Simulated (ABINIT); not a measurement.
# Worked example: self-consistent single point of TlCrTe2 (P-3m1, 4 atoms in the cell) in ABINIT

Level of theory: LDA (PW92), norm-conserving pseudopotentials (PseudoDojo nc-sr-04 LDA standard) (plane waves; ABINIT 10.0.3).

The input file:

```
# TlCrTe2, PseudoDojo nc-sr-04 LDA standard
pp_dirpath "./"
pseudos "Cr.upf, Tl.upf, Te.upf"
acell 7.7664529167 7.7664529167 15.0212061975
rprim
         1.0000000000    0.0000000060    0.0000000000
        -0.5000000052    0.8660254008    0.0000000000
         0.0000000000    0.0000000000    1.0000000000
natom 4
ntypat 3
znucl 24 81 52
typat 1 2 3 3
xred
         0.0000000000    0.0000000000    0.5000000000
         0.0000000000    0.0000000000    0.0000000000
         0.6666666667    0.3333333333    0.6833000000
         0.3333333333    0.6666666667    0.3167000000
ecut 1279 eV
ixc 7
nsppol 2
spinat
      0 0 3
      0 0 0
      0 0 0
      0 0 0
occopt 7
tsmear 0.00499791
nband 40
kptopt 1
ngkpt 5 5 3
nshiftk 1
shiftk 0 0 0
nstep 80
tolvrs 1.0e-11
prtwf 0
prtden 0
enunit 1
```

Output (repeated stretches shortened):

```
 Symmetries : space group P-3 m 1 (#164); Bravais hP (primitive hexag.)

 -outvars: echo values of preprocessed input variables --------
            acell      7.7664529167E+00  7.7664529167E+00  1.5021206197E+01 Bohr
             ecut      4.70023872E+01 Hartree
           enunit           1
              ixc           7
         kptrlatt        5    0    0      0    5    0      0    0    3
          kptrlen      3.88322646E+01
            natom           4
            nband          40
            ngfft          48      48      96
             nkpt          12
           nspden           2
           nsppol           2
            nstep          80
             nsym          12
           ntypat           3
           occopt           7
            rprim      1.0000000000E+00  6.0000000000E-09  0.0000000000E+00
                      -5.0000000520E-01  8.6602540080E-01  0.0000000000E+00
                       0.0000000000E+00  0.0000000000E+00  1.0000000000E+00
          spgroup         164
           spinat      0.0000000000E+00  0.0000000000E+00  3.0000000000E+00
                       0.0000000000E+00  0.0000000000E+00  0.0000000000E+00
                       0.0000000000E+00  0.0000000000E+00  0.0000000000E+00
                       0.0000000000E+00  0.0000000000E+00  0.0000000000E+00
           tolvrs      1.00000000E-11
           tsmear      4.99791000E-03 Hartree
            typat      1  2  3  3
             xred      0.0000000000E+00  0.0000000000E+00  5.0000000000E-01
                       0.0000000000E+00  0.0000000000E+00  0.0000000000E+00
                       6.6666666667E-01  3.3333333333E-01  6.8330000000E-01
                       3.3333333333E-01  6.6666666667E-01  3.1670000000E-01
            znucl       24.00000   81.00000   52.00000

== DATASET  1 ==================================================================

 Exchange-correlation functional for the present dataset will be:
  LDA: Perdew-Wang 92 LSD fit to Ceperley-Alder data - ixc=7
 Citation for XC functional:
  J.P.Perdew and Y.Wang, PRB 45, 13244 (1992)

 Real(R)+Recip(G) space primitive vectors, cartesian coordinates (Bohr,Bohr^-1):
 R(1)=  7.7664529  0.0000000  0.0000000  G(1)=  0.1287589  0.0743390  0.0000000
 R(2)= -3.8832265  6.7259455  0.0000000  G(2)= -0.0000000  0.1486780  0.0000000
 R(3)=  0.0000000  0.0000000 15.0212062  G(3)=  0.0000000  0.0000000  0.0665726
 Unit cell volume ucvol=  7.8465883E+02 bohr^3
 Angles (23,13,12)=  9.00000000E+01  9.00000000E+01  1.20000000E+02 degrees

 getcut: wavevector=  0.0000  0.0000  0.0000  ngfft=  48  48  96
         ecut(hartree)=     47.002   => boxcut(ratio)=   2.00260

12 -1012 2 -1 1600                            pspcod,pspxc,lmax,lloc,mmax
     nproj     2     2     2     0

12 -1012 2 -1 1936                            pspcod,pspxc,lmax,lloc,mmax
     nproj     2     2     2     0

12 -1012 3 -1 1278                            pspcod,pspxc,lmax,lloc,mmax
     nproj     3     2     2     2

   7.48341074E+03                                ecore*ucvol(ha*bohr**3)

_setup2: Arith. and geom. avg. npw (full set) are   12074.493   12074.478

--- !BeginCycle
solver: {iscf: 7, nstep: 80, nline: 4, wfoptalg: 0, }
tolerances: {tolvrs: 1.00E-11, }
...

     iter   Etot(hartree)     deltaE(h) residm    vres2    magn
 ETOT  1  -354.83124628578    -3.55E+02 7.40E-01 8.80E+04 0.628
 ETOT  2  -339.76864467653     1.51E+01 1.86E-01 5.26E+05 0.087
 ETOT  3  -353.77711692435    -1.40E+01 7.30E-02 1.59E+05 0.429
 ETOT  4  -357.82435315441    -4.05E+00 9.51E-02 3.58E+04 1.577
 ETOT  5  -357.89281970966    -6.85E-02 9.78E-03 3.24E+04 1.719
 ETOT  6  -358.41786106578    -5.25E-01 1.93E-02 1.23E+04 2.578
   [... 15 lines left out ...]
 ETOT 22  -358.74652378272    -4.41E-11 1.48E-04 2.18E-08 3.062
 ETOT 23  -358.74652378272     2.84E-13 9.06E-05 3.92E-09 3.062
 ETOT 24  -358.74652378269     2.17E-11 9.61E-05 4.34E-10 3.062
 ETOT 25  -358.74652378271    -1.37E-11 4.56E-05 2.11E-10 3.062
 ETOT 26  -358.74652378270     9.44E-12 6.17E-05 8.56E-12 3.062

 At SCF step   26       vres2   =  8.56E-12 < tolvrs=  1.00E-11 =>converged.

 Cartesian components of stress tensor (hartree/bohr^3)
  sigma(1 1)=  1.45142627E-04  sigma(3 2)=  0.00000000E+00
  sigma(2 2)=  1.45142626E-04  sigma(3 1)=  0.00000000E+00
  sigma(3 3)=  1.73878284E-04  sigma(2 1)=  5.46463154E-14

 Integrated electronic and magnetization densities in atomic spheres:
 Radius=ratsph(iatom), smearing ratsm=  0.0000. Diff(up-dn)=approximate z local magnetic moment.
 Atom    Radius    up_density   dn_density  Total(up+dn)  Diff(up-dn)
    1   2.00000     7.302529     4.437470     11.739999     2.865059
    2   2.00000     4.687862     4.696234      9.384095    -0.008372
    3   2.00000     5.950476     6.020956     11.971432    -0.070481
    4   2.00000     5.950476     6.020956     11.971432    -0.070481
  Sum:             23.891342    21.175617     45.066958     2.715725
 Total magnetization (from the atomic spheres):             2.715725
 Total magnetization (exact up - dn):                       3.062449

 ----iterations are completed or convergence reached----

 reduced coordinates (array xred) for    4 atoms
       0.000000000000      0.000000000000      0.500000000000
       0.000000000000      0.000000000000      0.000000000000
       0.666666666667      0.333333333333      0.683300000000
       0.333333333333      0.666666666667      0.316700000000
 cartesian forces (eV/Angstrom) at end:
    1     -0.00000000000000     0.00000000000000    -0.00000000000000
    2     -0.00000000000000     0.00000000000000    -0.00000000000000
    3      0.00000000000000     0.00000000000000    -0.32536808557022
    4      0.00000000000000    -0.00000000000000     0.32536808557022
 frms,max,avg= 1.3283096E-01 3.2536809E-01   0.000E+00  0.000E+00  0.000E+00 e/A
 length scales=  7.766452916700  7.766452916700 15.021206197500 bohr
              =  4.109829875105  4.109829875105  7.948879965248 angstroms
 Fermi (or HOMO) energy (eV) =   4.92829   Average Vxc (eV)= -10.32042
 Eigenvalues (   eV  ) for nkpt=  12  k points, SPIN UP:
 kpt#   1, nband= 40, wtk=  0.01333, kpt=  0.0000  0.0000  0.0000 (reduced coord)
 -67.26589  -39.01780  -38.99721  -38.99721  -31.56011  -31.56011  -31.55920  -31.55888
 -31.55520  -31.55520  -31.53615  -31.53615  -31.53446  -31.53446   -7.35041   -6.48232
  -6.48232   -6.42148   -6.38377   -6.38377   -6.00175   -2.36152    1.98728    1.98728
   2.21062    3.36166    3.42931    3.42931    4.16694    4.70363    4.70363    6.54596
   6.54596    8.32728    9.80888    9.80888   10.06939   10.31107   10.97875   10.97875
 prteigrs : prtvol=0 or 1, do not print more k-points.

 Eigenvalues (   eV  ) for nkpt=  12  k points, SPIN DOWN:
 kpt#   1, nband= 40, wtk=  0.01333, kpt=  0.0000  0.0000  0.0000 (reduced coord)
 -64.10228  -35.85872  -35.82855  -35.82855  -31.58872  -31.58820  -31.58749  -31.58749
 -31.58148  -31.58148  -31.56549  -31.56549  -31.56347  -31.56347   -7.33147   -6.48754
  -6.48754   -6.42755   -6.39235   -6.39235   -6.05978   -2.32108    2.69310    2.97165
   2.97165    3.30896    4.70875    4.70875    6.08042    6.08042    6.45178    7.94978
   7.94978    8.51951    9.79691    9.79691   10.10332   10.97488   11.44628   11.44628
 prteigrs : prtvol=0 or 1, do not print more k-points.

--- !EnergyTerms
comment             : Components of total free energy in Hartree
kinetic             :  1.83754674081672E+02
hartree             :  1.02658758698774E+02
xc                  : -8.03994063148247E+01
Ewald energy        : -2.00853461359473E+02
psp_core            :  9.53715226067368E+00
local_psp           : -2.98205635480226E+02
non_local_psp       : -7.52383162468872E+01
internal            : -3.58746234360291E+02
'-kT*entropy'       : -2.89422406661385E-04
total_energy        : -3.58746523782698E+02
total_energy_eV     : -9.76198936709161E+03
band_energy         : -3.81964736446227E+01
...

-Cartesian components of stress tensor (GPa)         [Pressure= -4.5521E+00 GPa]
- sigma(1 1)=  4.27024278E+00  sigma(3 2)=  0.00000000E+00
- sigma(2 2)=  4.27024277E+00  sigma(3 1)=  0.00000000E+00
- sigma(3 3)=  5.11567488E+00  sigma(2 1)=  1.60774983E-09

 Calculation completed.
```

The run converged in 26 iterations.

The starting cell comes from a database of computed structures (which also holds hypothetical and non-ambient phases and stackings), without a prior relaxation at this level. With one magnetic atom in the cell only a parallel order is possible. With a pressure of about -5 GPa the cell is away from its equilibrium volume at this level.

Cost on one core of a shared machine: roughly 10 min.
